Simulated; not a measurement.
Consider PbTiO3 in the cubic perovskite structure (space group Pm-3m, No. 221; a = 3.919 Å).

All numbers come from an electronic-structure code, PBEsol, PAW, cutoff 420 eV, no spin-orbit coupling.

One change was made to it. Results:

```
quantity        base       after
--------  ----------  ----------
density   8.36 g/cm³  3.29 g/cm³
band gap     1.57 eV        zero
```

Task: What was done to the base?
A. Pb → C
B. O → Te
C. O → S

Result: A, Pb → C. For comparison, the density in the other runs: O → S gives 5.60 g/cm³; O → Te gives 7.07 g/cm³.

The magnetic state is the one reached from the starting moments; the real material's order can differ, and small cells can't hold many antiferromagnetic ones. Spin-orbit coupling, missing from the scalar runs, can matter with Pb. Whether these cells are dynamically stable was not tested. As relaxed here, TiPbS3 and TiPbTe3 are hypothetical phases, not in the database extracts checked. Seeded moments were not kept for Pb → C. No Hubbard U is applied, and correlation can decide whether such a compound is a metal. Spin-polarised in the final run: TiCO3; the other runs are not. Many cubic perovskites are stable only at high temperature; tilts and polar distortions were not tested. TiPbS3 and TiPbTe3 have a high density of states at the Fermi level and may be magnetic at this level. This is not the structure that PbTiO3 has at room temperature and ambient pressure.
